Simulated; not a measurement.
System: Ga-vacancy pair (Ga on one host Ti site, one O site vacant) in tetragonal SrTiO3 (charge state +1). The step: a nearby O atom hops onto the vacant site (Ga-vacancy distance between ideal sites 1.97 → 4.41 Å); the atom moves 2.30 Å along (-0.21, 0.21, -0.20) of the unit cell; the moving atom starts with neighbours Ti at 1.93, Ti at 2.06 Å and ends with Ga at 2.08; Ti at 1.91 Å. DFT values are from the program (plane-wave PAW, 420 eV unless said) in a cell of 80 host sites, spin-restricted, static, with no finite-size correction. The charge state is imposed; whether it is stable for some Fermi level was not computed. Forms of the defect that were not tried may lie lower. For the PBE band: the saddle point's order was not checked.

```
Level                                                                    Forward barrier (eV)  Cost of the band or of the saddle's single point
-----------------------------------------------------------------------  --------------------  ------------------------------------------------
CHGNet universal potential (has no charge state), its own band                           0.50                                                 -
PBE, one k-point at (0.250, 0.250, 0.250), band relaxed                                  0.50                      very roughly 28 core-minutes
PBE, a 2×2×2 k-point mesh shifted by half a step, same geometries                        0.49           about 2.6 core-minutes (a rough figure)
r2SCAN at 500 eV, one k-point at (0.250, 0.250, 0.250), same geometries                     …                      very roughly 90 core-seconds
```

**Question.** What belongs in the gaps?

**Answer.** 
- r2SCAN at 500 eV, one k-point at (0.250, 0.250, 0.250), same geometries, Forward barrier (eV): 0.55

The program is a first-principles code.
